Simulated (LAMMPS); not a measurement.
LAMMPS 22 Jul 2025, classical MD, Born-Mayer-Huggins in the Tosi-Fumi form: NaCl, 1728 atoms.

| Item | Value |
|---|---|
| task | MD, nve |
| potential | Born-Mayer-Huggins in the Tosi-Fumi form |
| copies of the repeat unit | 6×6×6 |
| shape (slab and sphere leave vacuum in the box) | bulk |
| steps | 200 |
| timestep | 2 fs |
| neighbor skin | 2 Å |
| neigh_modify | every 1 delay 0 check yes |
| thermo | 50 |
| kspace_style | pppm |
| pair cutoff | 12 Å |
| newton | on (default) |
| atom_modify sort (bins of 2 Å where set) | 1000 (default) |
| comm_style | brick (default) |
| box | 33.8 × 33.8 × 33.8 Å |
| start | generated rock salt lattice, warmed in an untimed run |

All runs start from one configuration, warmed at this fixed volume for 1000 steps under a thermostat at 300 K. The reference run has a mean temperature of 290 K and a mean pressure of 0.5 GPa.

Yardstick: the run with kspace_accuracy = 1e-08, kspace_modify order 7, which is not proven converged either. One run each, on a shared machine, so no times are given.

Settings tried, all else as in the reference:
- kspace_accuracy = 1e-05, kspace_modify order 5 diff ik (default)
- kspace_accuracy = 1e-06, kspace_modify order 5 diff ik (default)
- kspace_accuracy = 0.1, kspace_modify order 5 diff ik (default)
- kspace_accuracy = 0.0001, kspace_modify order 5 diff ik (default)
- kspace_accuracy = 0.01, kspace_modify order 5 diff ik (default)
- kspace_accuracy = 0.001, kspace_modify order 5 diff ik (default)

**Question.** Which of these stay within 0.10 meV/atom in energy, 1.0 meV/Å in forces on 48 atoms (largest component) of the reference run?

**Answer.** Within it: kspace_accuracy = 1e-06, kspace_modify order 5 diff ik (default); kspace_accuracy = 1e-05, kspace_modify order 5 diff ik (default). At the edge (between 0.75 and 1.33 times the tolerance): kspace_accuracy = 0.0001, kspace_modify order 5 diff ik (default). Outside: kspace_accuracy = 0.001, kspace_modify order 5 diff ik (default); kspace_accuracy = 0.01, kspace_modify order 5 diff ik (default); kspace_accuracy = 0.1, kspace_modify order 5 diff ik (default).

```csv
setting,k-space grid,energy against the reference,difference in forces on 48 atoms (largest component)
the reference,60×60×60,—,—
"kspace_accuracy = 1e-06, kspace_modify order 5 diff ik (default)",45×45×45,under 0.001 meV/atom,0.017 meV/Å
"kspace_accuracy = 1e-05, kspace_modify order 5 diff ik (default)",27×27×27,−0.0024 meV/atom,0.16 meV/Å
"kspace_accuracy = 0.0001, kspace_modify order 5 diff ik (default)",18×18×18,+0.0012 meV/atom,0.92 meV/Å
"kspace_accuracy = 0.001, kspace_modify order 5 diff ik (default)",10×10×10,+0.13 meV/atom,9.8 meV/Å
"kspace_accuracy = 0.01, kspace_modify order 5 diff ik (default)",8×8×8,+0.16 meV/atom,21 meV/Å
"kspace_accuracy = 0.1, kspace_modify order 5 diff ik (default)",2×2×2,−210 meV/atom,470 meV/Å
```

Total energies are compared; such shifts often cancel in part in energy differences. Energies and forces are those of the first step; by LAMMPS's own estimate the reference reaches a relative force accuracy of 1e-07. The tolerance is a choice made for this comparison.
